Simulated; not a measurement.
**A computed series for SnTe: response to strain**

Base system: SnTe in the rock salt structure (space group Fm-3m, No. 225; a = 6.409 Å). Axes: x, y, z lie along the cube axes.

Strains are applied to the cell and any free atomic positions relax; under biaxial strain the out-of-plane vector relaxes too.

The values are results of PBE (PAW; 420 eV plane waves; no spin-orbit coupling), earlier PAW set, not measurements.

Notes on the quantities. energy relative to the base: free energy F; pressure: mean of the normal stresses, compression positive.

```csv
variant,energy relative to the base,pressure,band gap,volume per atom
base,0 meV/atom,0.0 GPa,0.05 eV,32.91 Å³
"biaxial strain −4.91 %, plane normal [001], relaxed out of plane",+70 meV/atom,5.3 GPa,zero,29.85 Å³
"biaxial strain −1.03 %, plane normal [001], relaxed out of plane",+2.7 meV/atom,0.9 GPa,zero,32.26 Å³
"biaxial strain −1.77 %, plane normal [110], relaxed out of plane",+5.7 meV/atom,1.1 GPa,zero,32.11 Å³
"biaxial strain +3.64 %, plane normal [110], relaxed out of plane",+21 meV/atom,-1.7 GPa,zero,34.60 Å³
"biaxial strain +1.98 %, plane normal [111], relaxed out of plane",+5.0 meV/atom,-0.8 GPa,zero,33.59 Å³
isotropic strain +2.96 %,+30 meV/atom,-2.92 GPa,0.27 eV,35.92 Å³
uniaxial strain ε_yy = +0.16 %,0.0 meV/atom,-0.06 GPa,0.06 eV,32.96 Å³
uniaxial strain ε_yy = +1.00 %,+1.1 meV/atom,-0.38 GPa,0.07 eV,33.24 Å³
tensor shear ε_xz = −1.21 %,+1.0 meV/atom,0.0 GPa,zero,32.91 Å³
```

A biaxial case was relaxed in a doubled cell and then solved in the primitive one. With Te present, leaving out spin-orbit coupling can change the band edges. Whether these cells are dynamically stable was not tested. All final runs are without spin polarisation. Gaps under 0.05 eV, about the width of the smearing, are given as zero. A zero or small gap of SnTe can be the functional's error rather than a property of the material.
